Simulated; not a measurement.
Surface energy of the (100) surface of rock-salt TiC in its 1x1 cell (cut with top plane C + Ti, bottom plane C + Ti), outermost plane spacing 2.17 Å in the ideal cut, worked from total energies, which count from the potentials' own zero.

Method: PBE (plane waves to 420 eV, PAW).

Slab: 14 atoms, C7Ti7, 13.0 Å thick at the start; k 12x12x1, smearing 0.1 eV, dipole-corrected; all atoms relaxed; held to the start's symmetry, so lower structures may exist; no spin, no spin-orbit, no U.

```
quantity                                              value
-------------------------------------------  --------------
slab, C7Ti7                                  -19263.9913 eV
bulk cell, CTi, on the slab's in-plane mesh   -2752.2720 eV
area of one face                                   9.388 Å²
```

Problem. What surface energy follows, as the mean over the slab's two faces?

Solution. the slab holds N = 7 bulk cells, so E(slab) − N·E(bulk) = 1.913 eV. Divided by 2A = 18.78 Å² this is 101.9 meV/Å², and with 1 eV/Å² = 16.02 J/m², γ = 1.63 J/m².
